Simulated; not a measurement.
Here is the system:

```
BAs
1.0
    3.38366     0.00000     0.00000
    0.00000     3.38366     0.00000
    1.69183    -1.69183     2.41037
B As
1 1
Cartesian
  0.00000   0.00000   0.00000
  3.38366   1.69183   1.20519
```

No spin polarisation.

Method: DFT with PBE, PAW potentials and a 420 eV plane-wave cutoff, no SOC. k-mesh 12×12×12 (Γ-centred); smearing 0.05 eV (Fermi–Dirac).

Problem. Estimate the valence-band top at Γ (three highest levels, from the VBM).

Solution. 0.00, 0.00, -0.07 eV.

Problem. Predict the gap character.

Solution. Indirect, Γ → Γ–X (82 % along).

Problem. What is the computed band gap?

Solution. 1.15 eV.

The cells carry an imposed strain or load. Whether these cells are dynamically stable was not tested. The cell was made from BAs in the zinc blende structure (space group F-43m, No. 216) by this change: biaxial strain −0.50 %, plane normal [001], relaxed out of plane.
